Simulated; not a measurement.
Lattice constant a of Mo2InN (model structure, started from the MAX type, P6₃/mmc, No. 194, 8 atoms in the cell) at several levels of theory

No measured value is used here.

```json
[
 {"level (code)": "LDA", "value (Å)": "3.158"},
 {"level (code)": "PBE", "value (Å)": "3.223"},
 {"level (code)": "PBEsol", "value (Å)": "3.176"},
 {"level (code)": "r²SCAN", "value (Å)": "3.267"}
]
```

The crystal itself was run without spin with LDA, PBE, PBEsol, r²SCAN; a magnetic state was not tried in these runs. LDA, PBE, PBEsol, r²SCAN: the run has no spin polarisation, so it can have missed a magnetic state. Cutoffs differ between the levels. The program's density-functional and Hartree–Fock values are scalar-relativistic unless marked +SOC, with PAW data made under PBE.

A model structure was made by putting elements into a prototype or built by hand; it is no filed structure, need not be a known phase, and can be a saddle point held by its symmetry.

The program is a quantum-chemistry and plane-wave code.
